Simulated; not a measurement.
By PBEsol, the system below comes out a metal.

```xyz
1
Lattice="2.7251 0.0000 0.0000 -1.3626 2.3600 0.0000 1.3626 0.7867 2.2251" Properties=species:S:1:pos:R:3 pbc="T T T"
Ir     0.0000     0.0000     0.0000
```

Space group of this cell: Fm-3m, fcc (Cu type). The cell is taken as given; by PBEsol its mean pressure is -6.8 GPa.

Computed with PBEsol (plane waves, PAW).

The current runs along the normal of the first two printed vectors; no spin-orbit coupling. Scaled by the factor s: both lengths across the current (ions clamped). Meshes 30×30×30 and 42×42 across the current in all rows.

```csv
s,mean pressure (GPa),ballistic conductance per area (both spins) (× 10¹⁵ S/m²)
0.98,9.3,1.99
1.00,-6.8,1.88
1.02,-19.2,?
```

Problem. Take the slope of the ballistic conductance per area (both spins) against ln s from the two given rows, extrapolate to s = 1.02, and say what the run there gives.

Solution. Slope = (1.99 − 1.88) / ln 0.98 = -5.44 × 10¹⁵ S/m². The line gives 1.88 + (-5.44) × ln 1.02 = 1.77 × 10¹⁵ S/m². The run gives 1.83 × 10¹⁵ S/m², 0.06 × 10¹⁵ S/m² over the line, 54 % of the predicted step.
